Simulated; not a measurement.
Start of a relaxation of wurtzite CdSe, (0001) cell, strained to CdSe +3.0% (held in plane at the lattice of CdSe strained by +3 %):

```xyz
4
Lattice="4.5143 0.0000 0.0000 -2.2571 3.9095 0.0000 0.0000 0.0000 7.0046" Properties=species:S:1:pos:R:3 pbc="T T T"
Cd     0.0000     2.6063     0.0000
Se     0.0000     2.6063     2.6337
Cd     2.2571     1.3032     3.5023
Se     2.2571     1.3032     6.1360
```

Method: PBE (plane waves to 420 eV, PAW). No spin–orbit coupling. Its k-point mesh 9×9×5, Fermi–Dirac width 0.01 eV.

Held fixed: cell quantities a, b, angles; free forces relaxed under 0.01 eV/Å.

Task: What does it relax into, and how much energy is released?

Result: The energy falls by 0.018 eV, and the end has space group P6_3mc, which the start had and the run cannot lower.

```xyz
4
Lattice="4.5143 0.0000 0.0000 -2.2571 3.9095 0.0000 0.0000 0.0000 6.9778" Properties=species:S:1:pos:R:3 pbc="T T T"
Cd     0.0000     2.6063    -0.0368
Se     0.0000     2.6063     2.6604
Cd     2.2571     1.3032     3.4521
Se     2.2571     1.3032     6.1493
```
